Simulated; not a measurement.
```
Al28B9N9
1.0
    7.52646     0.00000     0.00000
   -3.76323     6.51810     0.00000
    0.00000     0.00000    28.06300
B N Al
9 9 28
Cartesian
 -0.00028   1.44861   8.66021
 -1.25395   3.62112   8.65958
 -2.50856   5.79404   8.66021
  2.50835   1.44887   8.66667
  1.25422   3.62159   8.65958
 -0.00027   5.79350   8.65958
  5.01752   1.44786   8.66667
  3.76381   3.62137   8.66667
  2.50883   5.79356   8.66021
  1.25427   0.72451   8.65587
  0.00028   2.89699   8.65100
 -1.25450   5.06936   8.65100
  3.76256   0.72414   8.66254
  2.50907   2.89756   8.66254
  1.25422   5.06985   8.65100
  6.27188   0.72397   8.65587
  5.01805   2.89641   8.66254
  3.76354   5.06962   8.65587
  0.54099   1.54856  12.19552
  0.00000   4.34540  12.19847
  3.23107   0.61973  12.18987
  2.68439   3.41005  12.18987
  2.15164   6.21233  12.19552
  5.37422   2.48832  12.18987
 -2.69263   5.27531  12.19552
  1.07556   3.10348  14.50319
  0.53776   5.89782  14.50319
  3.76323   2.17270  14.50161
  3.22469   4.96548  14.50283
  6.45112   1.24270  14.50283
 -1.61331   4.03490  14.50319
  1.61388   0.30992  14.50283
  2.15042   1.86232  16.73854
  1.61281   4.65579  16.73887
  4.83844   0.93116  16.73854
  4.30083   3.72463  16.73854
  7.52646   0.00000  16.73837
 -0.53760   2.79347  16.73887
 -1.07521   5.58695  16.73887
  0.53760   1.55193  19.05252
  0.00000   4.34540  19.05236
  3.22562   0.62077  19.05247
  2.68802   3.41424  19.05247
  2.15042   6.20772  19.05252
  5.37604   2.48309  19.05247
 -2.68802   5.27656  19.05252
```

All values below come from PBE+D3(BJ) (plane waves to 420 eV, PAW). Spin–orbit coupling is left out. Its k-point mesh 5×5×1, Fermi–Dirac width 0.05 eV. A dipole correction is on.

Problem. Name the layers and their stacking, and give its binding and band alignment.

Solution. Al-slab (√7×√7) on hBN (3×3), the two lattices turned by 19.1° against each other, started at a shift of (1/3,2/3) (with B/N of the lower layer towards Al of the upper; layers strained to one cell); the local minimum reached from a spacing of 2.1 Å, and a start from farther out ends at practically the same energy.
The step of the vacuum level across the stack (top less bottom) is +0.48 eV and the in-plane strain of Al-slab against the same thin slab relaxed alone comes out as +3.2 %. The interaction energy of the frozen layers comes out as -18.4 meV/Å² and the end of the far start of the same cell comes out as spacing 3.51 Å, energy 0.0 meV/Å² against this one. The interaction energy without the D3 term at this geometry is +2.5 meV/Å² and the work functions of the lower and upper faces is 3.47 and 3.96 eV. The electron and hole barriers of hBN, by shifting the isolated sheet's edges rigidly with the potential inside it comes out as 2.27 and 2.41 eV and the work function of the Al-slab alone, frozen as in the stack, is 3.98 eV. The electron barrier by the Schottky–Mott rule, from the layers frozen as in the stack is 2.87 eV.
